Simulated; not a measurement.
# Na3Sb: response to strain

The parent structure is Na3Sb (space group P6_3/mmc, No. 194; a = 5.312 Å, c = 9.453 Å). Axes: x lies along a and z along c of the hexagonal cell.

Strains are applied to the cell and any free atomic positions relax.

The values are results of PBEsol, spin-orbit coupling left out, not measurements.

Notes on the quantities. energy relative to the base: free energy F.

```csv
case,energy relative to the base,electron mass,volume per atom
base,0 meV/atom,"0.076 mₑ along c, 0.061 mₑ across (at Γ)",28.88 Å³
uniaxial strain ε_zz = −3.00 %,+4.2 meV/atom,"0.079 mₑ along z, 0.071 mₑ across (at Γ)",28.01 Å³
uniaxial strain ε_zz = −2.25 %,+2.3 meV/atom,"0.078 mₑ along z, 0.068 mₑ across (at Γ)",28.23 Å³
uniaxial strain ε_zz = −1.50 %,+1.0 meV/atom,"0.077 mₑ along z, 0.066 mₑ across (at Γ)",28.44 Å³
uniaxial strain ε_zz = −0.75 %,+0.2 meV/atom,"0.077 mₑ along z, 0.064 mₑ across (at Γ)",28.66 Å³
```

With Sb present, leaving out spin-orbit coupling can change the band edges. The levels and masses belong to the bands next to the band gap. Effective masses come from finite differences of ±0.01 Å⁻¹. Stability against distortions was not tested.
